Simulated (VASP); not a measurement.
PbO2: energy against strain

PbO2 (rutile, P4_2/mnm, 14.201 Å³/atom and stress up to 0.13 GPa in the relaxed cell, c along z) under a strain ε along c (axis z), the other axes held. PBEsol in VASP (plane waves, PAW), 600 eV, 10×10×14 Γ-centred mesh, Gaussian smearing 0.05 eV; ions are relaxed, or left where forces stay under 0.02 eV/Å, within the symmetry of each cell.

Here s stands for strain and y for E less E0.

| strain (%) | E less E0 (meV/atom) |
|---|---|
| -2.00 | 5.56 |
| -1.50 | 3.22 |
| -1.00 | 1.52 |
| 0.00 | 0.00 |
| 1.50 | 2.08 |
| 2.00 | 3.84 |
| 3.00 | ? |

Problem. Fit y against s with a parabola, and predict the withheld value at s = 3.00.

Solution. Least squares gives y = -0.022 - 0.4082·s + 1.1812·s². Residuals (row less fit): 0.041, -0.028, -0.047, 0.022, 0.057, -0.046; standard error 0.059 (degrees of freedom: 3). Twice the quadratic coefficient over the volume, 2 × 1.1812 meV × 10⁴ × 0.1602 / 14.201 Å³, is the elastic constant C33 = about 270 GPa. At the withheld row, y = -0.022 - 0.4082 × 3.0 + 1.1812 × 3.0² = 9.384 meV/atom. The calculation gives 8.82 meV/atom, 0.564 meV/atom below the prediction (6.4 % of the range of y in the table). The row lies outside the fitted rows, so this is an extrapolation. From the scatter of the fitted rows alone, a prediction at this place has a standard error of 0.135 meV/atom, so the miss is 4.2 times that.

A polynomial of degree 3 through the 9 other runs of the series gives 8.84 there, so most of the miss is curvature that the fit leaves out. In a metal these values are sensitive to mesh and smearing; energies are taken to zero smearing, stresses follow the free energy. Spin-orbit coupling is left out, which can shift these values for the heavy elements here. Rows are the converged runs of the series near zero and its far end, less any whose ions stayed unrelaxed beside relaxed ones; series whose fitted rows scatter by over a few per cent of the range, as at a crossing or softening among them, aren't shown in this form. Most that stay on the fit to the last digits aren't either.
